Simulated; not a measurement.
Defect migration in fcc Al: Pd-vacancy pair (Pd on one host Al site, one Al site vacant), neutral cell. The step: the Pd atom itself jumps into the vacancy (Pd-vacancy distance between ideal sites 2.86 Å throughout); the atom moves 3.07 Å along (0.00, 0.54, 0.54) of the unit cell; the moving atom starts with neighbours Al at 2.76, 4 Al at 2.79, 6 Al at 2.83 Å and ends with Al at 2.76, 4 Al at 2.79, 6 Al at 2.83 Å. A PBE band (plane-wave PAW, a 3×3×3 k-point mesh shifted by half a step, 32 host sites, 54 SCF runs with any check of the saddle's order, static, no finite-size correction) gives a forward barrier of 0.77 eV. The program found a first-order saddle point. Forms of the defect that were not tried may lie lower.

Single points at the band's start and saddle point can refine it. Rough cost of one point, in units of the band's mean SCF on the same machine:

| Level | Cost of one point |
|---|---|
| PBE, a 5×5×5 k-point mesh shifted by half a step | about 6 |
| r2SCAN at 500 eV, a 3×3×3 k-point mesh shifted by half a step | about 3 |

Q: Which of these move the barrier by more than 0.1 eV, and how far does each move it?

A: Not one does. PBE, a 5×5×5 k-point mesh shifted by half a step: +0.04 eV; r2SCAN at 500 eV, a 3×3×3 k-point mesh shifted by half a step: +0.06 eV. Each functional is compared with PBE at the same k-points.

The program is a quantum-chemistry and plane-wave code.
